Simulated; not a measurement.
Model: MgO(100), 3x3 primitive surface cells, 3 layers, lowest layer fixed; cell 8.9 x 8.9 Å; about 4 Å thick over the host's atoms, 18 atoms held. Level of theory: PBE-D3(BJ) (plane waves to 420 eV, PAW). k mesh 1 x 1 x 1. The slab states were run without spin polarisation. Slab thickness, cell and mesh are as stated and are not converged limits. All energies are electronic energies at 0 K, without vibrations. Each state was relaxed from one prepared geometry.

One HCl a cell is brought to MgO(100). Relaxed result near the molecule:

| atom | x (Å) | y (Å) | z (Å) |
|---|---|---|---|
| Mg(0) | -0.056 | -0.062 | 5.244 |
| O(1) | 1.575 | 1.398 | 5.385 |
| Mg(6) | -0.089 | 3.062 | 5.432 |
| O(7) | 1.504 | 4.456 | 5.236 |
| Mg(18) | 3.049 | -0.076 | 5.237 |
| Mg(24) | 3.034 | 3.029 | 5.244 |
| O(37) | -1.483 | 1.468 | 5.236 |
| Cl(a0) | 0.466 | 2.506 | 7.780 |
| H(a1) | 1.348 | 1.624 | 6.357 |

Question: What is the energy change on arrival against the free HCl and the slab before, and how much of it is dispersion?

Answer: -1.31 eV (negative: bound); the D3 term gives -0.28 eV of it. Bonds to the surface: O(1)-H(a1) 1.02 Å, Mg(6)-Cl(a0) 2.48 Å. A bond of the molecule or of the site has already stretched, broken or formed on arrival.
